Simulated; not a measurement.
## MD summary: MoSi2 near 1720 K

System: MoSi2 (C11b type), cell Si36Mo18, begun in the crystal structure [in the run: it stayed crystalline; mean temperature 1747 K (target 1720 K); density 5.91 g/cm³, volume +6 % from the start crystal's; under uneven stress (diagonal components 1.3 GPa apart)].

All values below come from PBE (plane waves, PAW).

```yaml
number_of_atoms: 54
time_step: 2.0 fs; target pressure 0 GPa
sampled_time: 10.0 ps (NVE); in preparation the cell's angles were held
plane_wave_cutoff: 420 eV
k-points: 2x2x2 mesh shifted by half a step
Fermi-Dirac width: 0.148 eV
spin: not polarised; no spin-orbit coupling
```

mean temperature: 1747 ± 1 K
mean pressure: 0.29 ± 0.02 GPa
volume per atom: 14.3 Å³
density: 5.91 g/cm³
first peak of g(Mo-Si): 2.62 Å, height 6.0
first minimum of g(Mo-Si): near 3.5 Å (within a stretch where g is nil)
first peak of g(Si-Si): 2.64 Å, height 2.6
first minimum of g(Si-Si): near 3.1 Å
coordination of Mo (bonds up to Mo-Si 3.46 Å): 10.00 (10-fold 100 %)
coordination of Si (bonds up to Mo-Si 3.46, Si-Si 3.06 Å): 10.43 (10-fold 53 %, 11-fold 36 %, 12-fold 6 %)
Mo-Si-Si angle: mean 96°, spread 42°, most frequent near 58°
Si-Si-Si angle: mean 100°, spread 26°, most frequent near 122°
Mo-Si-Mo angle: mean 102°, spread 22°, most frequent near 118°
Si-Mo-Si angle: mean 99°, spread 35°, most frequent near 62°
state: no diffusion is seen within 10.0 ps, and the crystal keeps its order
mean vibrational (phonon) frequency: 8.0 THz
list of vibrational (phonon) peaks (above a quarter of the tallest; of peaks within two resolution widths the taller alone): 4.6, 6.2, 7.3, 9.5, 10.9 THz (resolution 0.5 THz)

Preparation at the same level, by Langevin dynamics: warm 0.08 ps with the thermostat going from 3440 K to 1720 K; settle 2.67 ps at 1720 K, volume free; hold 0.46 ps at 1720 K. A crystal that survives a few picoseconds in a small periodic cell needn't be the stable phase at this temperature. On the run's last frame a denser k-mesh moved the forces by 0.032 eV/Å rms, the static pressure by 0.08 GPa and the free energy by 1 meV/atom, which is about how far such values are converged. Warnings of the run: stress scf threshold loose, symmetry auto disabled.

The cell is small and the run short, so the averages carry size and sampling errors.
